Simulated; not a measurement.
# How far PBE-D3(BJ) and r2SCAN+rVV10 part for WS2, two layers a cell, second turned by 180° and shifted by a/√3 one way, start P6_3/mmc

Start from WS2 (space group R3m, No. 160; a = 3.1576 Å, c = 18.1256 Å (hexagonal axes); layered, stacked along the Cartesian z axis).

(Cell as relaxed with PBE-D3(BJ).)

Levels (PAW, earlier PAW set): PBE-D3(BJ) (420 eV, no SOC); r2SCAN+rVV10 (500 eV, no SOC).

Each level relaxes its own structure.

```
base                 PBE-D3(BJ)  r2SCAN+rVV10
-------------------  ----------  ------------
volume per atom        17.39 Å³      18.13 Å³
lattice parameter a     3.158 Å       3.172 Å
band gap                0.91 eV       1.16 eV
```

Now apply this change: the layers are restacked (two layers a cell, second turned by 180° and shifted by a/√3 one way, start P6_3/mmc; a/√3 is a third of the long diagonal of a hexagonal layer's cell, and shifts in brackets are in units of the in-plane vectors) and relaxed with its symmetry kept. Facing S atoms of neighbouring layers then sit directly above one another. This is a hypothetical stacking, not the common 2H form of WS2, which has the same space group.

```json
[
 {"quantity": "shift of the gap caused by the change", "PBE-D3(BJ)": "+0.35 eV", "r2SCAN+rVV10": "___"},
 {"quantity": "energy relative to the base (σ→0)", "PBE-D3(BJ)": "+31 meV/atom", "r2SCAN+rVV10": "___"},
 {"quantity": "shortest interatomic distance", "PBE-D3(BJ)": "2.408 Å", "r2SCAN+rVV10": "___"}
]
```

### Question
Predict the r2SCAN+rVV10 column.

### Answer

- shift of the gap caused by the change, r2SCAN+rVV10: +0.32 eV
- energy relative to the base (σ→0), r2SCAN+rVV10: +22 meV/atom
- shortest interatomic distance, r2SCAN+rVV10: 2.406 Å

PBE-D3(BJ)'s shift of the gap caused by the change lies 0.03 eV above r2SCAN+rVV10's; PBE-D3(BJ)'s energy relative to the base lies 8 meV/atom above r2SCAN+rVV10's. Neither level is exact; r2SCAN+rVV10 is the comparison here, not a measurement.

Spin-orbit coupling, missing from the scalar runs, can matter with W. Stability against distortions was not tested.
